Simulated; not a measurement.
## 1T (CdI2-type) MgBr₂: properties by level of theory

```
level (code)           lattice constant a (Å)  lattice parameter c (Å)
---------------------  ----------------------  -----------------------
PBE                                ?                    7.250
PBEsol                         3.818                    6.609
PBE-D4                         3.829                        ?
rVV10                              ?                    6.223
r²SCAN-D4                          ?                        ?
r²SCAN+rVV10                   3.828                    6.261
```

**Question.** Complete the blanks.

**Answer.** 
- PBE, lattice constant a (Å): 3.883
- PBE-D4, lattice parameter c (Å): 6.324
- rVV10, lattice constant a (Å): 3.870
- r²SCAN-D4, lattice constant a (Å): 3.835
- r²SCAN-D4, lattice parameter c (Å): 6.341

Caveats: the cell comes from a level without a dispersion term, which matters for the spacing of layers, chains or molecules (PBE, PBEsol). The program's density-functional and Hartree–Fock values are scalar-relativistic unless marked +SOC, with PAW data made under PBE.
